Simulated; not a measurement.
A structure of Si 3C slid on a glide plane off equilibrium:

```
CELL_PARAMETERS angstrom
      3.86787     0.00000     0.00000
     -1.93394     3.34968     0.00000
      0.77357     0.00000    18.94864
ATOMIC_POSITIONS crystal
  Si 0.00000 0.00000 0.00000
  Si 0.97500 0.00000 0.12500
  Si 0.30000 0.66667 0.16667
  Si 0.27500 0.66667 0.29167
  Si 0.60000 0.33333 0.33333
  Si 0.57500 0.33333 0.45833
  Si 0.90000 0.00000 0.50000
  Si 0.87500 0.00000 0.62500
  Si 0.20000 0.66667 0.66667
  Si 0.17500 0.66667 0.79167
  Si 0.50000 0.33333 0.83333
  Si 0.47500 0.33333 0.95833
```

These are PBE (plane waves to 420 eV, PAW) values and carry that method's errors. Spin–orbit coupling is left out. Its k-point mesh 9×9×2, Fermi–Dirac width 0.01 eV.

What forces act on the atoms (eV/Å, in the order given)?


```
atom      Fx      Fy      Fz
----  ------  ------  ------
Si1   -9.903  -9.067   6.211
Si2   -0.125   0.004  -0.038
Si3    0.036  -0.024  -0.027
Si4   -0.012   0.001  -0.007
Si5    0.009   0.000  -0.001
Si6   -0.004   0.000   0.002
Si7    0.004   0.000  -0.002
Si8   -0.009   0.000   0.001
Si9    0.012  -0.001   0.007
Si10  -0.036   0.024   0.027
Si11   0.125  -0.004   0.038
Si12   9.903   9.067  -6.211
```
